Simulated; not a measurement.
Start of a relaxation of (ZnSe)9/(CdSe)3 wurtzite (0001) superlattice on CdSe (ZnSe held in this type, which need not be the stable form):

```xyz
24
Lattice="4.3828 0.0000 0.0000 -2.1914 3.7956 0.0000 0.0000 0.0000 38.7971" Properties=species:S:1:pos:R:3 pbc="T T T"
Zn     0.0000     2.5304     0.0000
Se     0.0000     2.5304     2.3450
Zn     2.1914     1.2652     3.1183
Se     2.1914     1.2652     5.4633
Zn     0.0000     2.5304     6.2366
Se     0.0000     2.5304     8.5816
Zn     2.1914     1.2652     9.3549
Se     2.1914     1.2652    11.6999
Zn     0.0000     2.5304    12.4732
Se     0.0000     2.5304    14.8182
Zn     2.1914     1.2652    15.5915
Se     2.1914     1.2652    17.9365
Zn     0.0000     2.5304    18.7098
Se     0.0000     2.5304    21.0548
Zn     2.1914     1.2652    21.8282
Se     2.1914     1.2652    24.1731
Zn     0.0000     2.5304    24.9464
Se     0.0000     2.5304    27.2914
Cd     2.1914     1.2652    28.1786
Se     2.1914     1.2652    30.8688
Cd     0.0000     2.5304    31.7561
Se     0.0000     2.5304    34.4463
Cd     2.1914     1.2652    35.3335
Se     2.1914     1.2652    38.0237
```

The numbers are results of PBE (plane waves to 420 eV, PAW), not measurements. Scalar-relativistic, without spin–orbit coupling. Its k-point mesh 6×6×1, Fermi–Dirac width 0.01 eV.

Held fixed: cell quantities a, b, angles; free forces relaxed under 0.02 eV/Å.

Q: What does it relax into, and how much energy is released?

A: The energy falls by 0.486 eV, and the end has space group P3m1, which the start had and the run cannot lower.

```xyz
24
Lattice="4.3828 0.0000 0.0000 -2.1914 3.7956 0.0000 0.0000 0.0000 39.3579" Properties=species:S:1:pos:R:3 pbc="T T T"
Zn     0.0000     2.5304    -0.1302
Se     0.0000     2.5304     2.3575
Zn     2.1914     1.2652     3.0482
Se     2.1914     1.2652     5.5357
Zn     0.0000     2.5304     6.2282
Se     0.0000     2.5304     8.7157
Zn     2.1914     1.2652     9.4088
Se     2.1914     1.2652    11.8963
Zn     0.0000     2.5304    12.5899
Se     0.0000     2.5304    15.0775
Zn     2.1914     1.2652    15.7713
Se     2.1914     1.2652    18.2589
Zn     0.0000     2.5304    18.9529
Se     0.0000     2.5304    21.4406
Zn     2.1914     1.2652    22.1359
Se     2.1914     1.2652    24.6232
Zn     0.0000     2.5304    25.3110
Se     0.0000     2.5304    27.7933
Cd     2.1914     1.2652    28.6893
Se     2.1914     1.2652    31.3636
Cd     0.0000     2.5304    32.2666
Se     0.0000     2.5304    34.9403
Cd     2.1914     1.2652    35.8478
Se     2.1914     1.2652    38.5295
```
